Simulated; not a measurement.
BiOF: response to strain

Base system: BiOF (space group P4/nmm, No. 129; a = 3.970 Å, c = 5.744 Å). Axes: x, y, z lie along a, b, c of the conventional cell.

Strains are applied to the cell and any free atomic positions relax; under biaxial strain the out-of-plane vector relaxes too.

Levels (PAW): PBEsol (420 eV, no spin-orbit coupling); HSE06 (420 eV, no spin-orbit coupling).

Band gaps by level, all at the geometries relaxed with PBEsol:

```tsv
case	PBEsol	HSE06
base	2.55 eV	3.84 eV
biaxial strain −4.74 %, plane normal [001], relaxed out of plane	2.72 eV	3.88 eV
biaxial strain −1.74 %, plane normal [001], relaxed out of plane	2.73 eV	[?]
biaxial strain +2.68 %, plane normal [001], relaxed out of plane	2.30 eV	[?]
uniaxial strain ε_zz = +0.80 %	2.59 eV	3.88 eV
```

**Question.** Complete the table.

**Answer.** 
- biaxial strain −1.74 %, plane normal [001], relaxed out of plane, HSE06: 4.02 eV
- biaxial strain +2.68 %, plane normal [001], relaxed out of plane, HSE06: 3.57 eV

Single points use the geometry relaxed with PBEsol. HSE06 was sampled on its mesh, a few special points and the semilocal edge points, so its gap is an upper bound. Spin-orbit coupling, missing from the scalar runs, can matter with Bi. Whether these cells are dynamically stable was not tested. The base started in Pmn2_1 and relaxed to P4/nmm at this level.
